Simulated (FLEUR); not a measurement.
**Convergence study of the basis cutoff for Ru (P-3m1, 2 atoms in the cell)**

```
Ru
1.0
    1.35093    -2.33989     0.00000
    1.35093     2.33989     0.00000
    0.00000     0.00000     4.26716
Ru
2
Cartesian
  1.35093   0.77996   1.11679
  1.35093  -0.77996   3.20037
```

Method of the run: FLEUR with PBE, all-electron FLAPW (FLEUR), scalar-relativistic valence.

Base settings: Kmax = 4.4 1/bohr; GmaxXC = 17.6 1/bohr; xcFunctional = pbe; jspins = 1; l_soc = F; mode = hist; fermiSmearingEnergy = 0.00367493 Htr; mesh (inpgen div1-3) = 5 5 3; inpgen gamma flag = false; Gmax = 17.6 1/bohr.

Moved along: Gmax, GmaxXC.

The second cell is the first with its lattice scaled by 0.98.

The mesh stays at the base's, so the ladder's end is converged at best in this setting alone.

Only quantities that move along the ladder and can be compared are tabulated.

The starting cell has typed, rounded lattice constants, without a prior relaxation at this level. Its lattice was rescaled by up to half a per cent. One atom was moved a little off its site on purpose. Spin polarisation is off. Values depend on the basis (sphere radii, cutoffs, local orbitals), which need not be converged.

| Kmax | free energy less the last step's (meV/atom) | energy of the compressed cell less the first (meV/atom) | largest difference of a force vector from the last step's (eV/Å) |
|---|---|---|---|
| 2.6 1/bohr | 6021.70 | -152.95 | 1.940 |
| 2.78 1/bohr | 3007.48 | 96.72 | 0.651 |
| 2.95 1/bohr | 1494.68 | 177.16 | 0.094 |
| 3.11 1/bohr | 793.63 | 67.17 | 0.007 |
| 3.26 1/bohr | 431.79 | 81.78 | 0.024 |
| 3.41 1/bohr | 242.61 | 74.35 | 0.009 |
| 3.68 1/bohr | 93.28 | 86.48 | 0.005 |
| 3.94 1/bohr | 35.77 | 89.75 | 0.000 |
| 4.17 1/bohr | 15.30 | 91.34 | 0.001 |
| 4.4 1/bohr | 7.01 | 91.68 | 0.001 |
| 4.61 1/bohr | 3.83 | 91.56 | 0.001 |
| 4.82 1/bohr | 2.26 | 91.51 | 0.001 |
| 5.11 1/bohr | 1.09 | 91.41 | 0.001 |
| 5.39 1/bohr | 0.50 | 91.24 | 0.000 |
| 5.82 1/bohr | 0.00 | 91.10 | 0.000 |

Coarsest Kmax that holds the energy of the compressed cell less the first within 2 meV/atom of the last step, with all finer ones: 3.94 1/bohr; the step before is off by 4.6 meV/atom.

Coarsest Kmax that holds the free energy within 5 meV/atom of the last step, with all finer ones: 4.61 1/bohr; the step before is off by 7.0 meV/atom.

Coarsest Kmax that holds the forces within 0.01 eV/Å of the last step, with all finer ones: 3.41 1/bohr; the step before is off by 0.024 eV/Å.
